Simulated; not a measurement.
Start from LiF in the rock salt structure (space group Fm-3m, No. 225; a = 4.008 Å).

Levels (PAW): PBEsol (420 eV, spin-orbit coupling left out); HSE06 (420 eV, scalar-relativistic without spin-orbit coupling).

The geometry is relaxed with PBEsol.

- PBEsol band gap: 9.05 eV

### Question
How does going to HSE06 change the band gap?

### Answer
The band gap grows by 2.49 eV (9.05 eV → 11.54 eV).

Single points use the geometry relaxed with PBEsol. No phonon test of stability was made.
